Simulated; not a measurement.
Consider the strain energy of AlAs, cell A over cell B. The value is E(A) − E(B), in meV per atom.

A: AlAs (wurtzite, P6₃mc), 4 atoms in the cell, strained: lattice held at the given values; this is a cell whose start was taken from, or built on, an entry of a structure database, and that this text hasn't matched to a measured one, k-point mesh 9×9×5 on the run's own vectors.
```yaml
crystal:
  lattice:
    - [3.84229, 0.00000, 0.00000]
    - [-1.92115, 3.32752, 0.00000]
    - [0.00000, 0.00000, 6.70936]
  atoms:
    - { symbol: Al, position: [0.33333, 0.66667, 0.00586] }
    - { symbol: Al, position: [0.66667, 0.33333, 0.50586] }
    - { symbol: As, position: [0.33333, 0.66667, 0.37014] }
    - { symbol: As, position: [0.66667, 0.33333, 0.87014] }
```

B: AlAs (wurtzite, P6₃mc), 4 atoms in the cell, strained: lattice held at the given values; this is a cell whose start was taken from, or built on, an entry of a structure database, and that this text hasn't matched to a measured one, k-point mesh 9×9×5 on the run's own vectors.
```
AlAs
1.0
    4.00239     0.00000     0.00000
   -2.00119     3.46617     0.00000
    0.00000     0.00000     6.57780
Al As
2 2
Direct
  0.33333   0.66667   0.00075
  0.66667   0.33333   0.50075
  0.33333   0.66667   0.37525
  0.66667   0.33333   0.87525
```

Plane-wave PAW calculations with the program, its default PAW set, cutoff 420 eV. The structures are at rest with PBE, within the held lattices; other levels are single points on them. HSE06 runs on coarser k-point meshes, mended by the PBE difference between the two meshes. Neutral cells; Fermi-Dirac smearing of at most 0.05 eV in the solids, energies taken to zero width. The lattices are those relaxed with PBE or held as stated, so at other levels the solids can be strained, which adds to the spread. A dispersion term (D3(BJ), or D4 for r2SCAN) was computed beside these levels and is taken off wherever the name lacks it. The PAW files were made for PBE and serve at the other functionals too. Space groups of crystals are read within 0.01 Å. Static lattices, no vibrational contributions.

### Question
What is the computed value (PBE)?

### Answer
58 meV/atom for A less B, so AlAs (wurtzite, P6₃mc) (B) lies lower.

### Question
List the value at the remaining levels and say how far they part.

### Answer
```json
[
 {"Method": "HSE06", "value (meV/atom)": "46", "less PBE": "-12"}
]
```

The levels shown span 12 meV/atom, from HSE06 (46) to PBE (58).
